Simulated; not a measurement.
Structures of equal composition on the (111) surface of fcc Rh: a layer of W in place of the second plane; a layer of W in place of the third plane. The slabs share one bottom face, and each structure is named by its start. These are constructed structures in small cells; real faces may alloy, dewet or reconstruct in larger ones, and not all known structures of the face are among them. Slabs of about 11 Å, Fermi-Dirac smearing of 0.1 eV. Bottom of the slabs: a bare face, its two planes held. Relaxed from the named starts with such symmetry as they have, on meshes of like density; energies extrapolated to zero smearing; spin only where a row says so; no spin-orbit coupling, no U. Brackets mark spin-polarised runs, whose order is one that fits the cell.

All values below come from PBE (plane waves to 420 eV, PAW).

Q: Put the candidates in order of energy per 1x1 cell, lowest first, for PBE.

A: a layer of W in place of the second plane (0.000 eV), a layer of W in place of the third plane (0.450 eV)
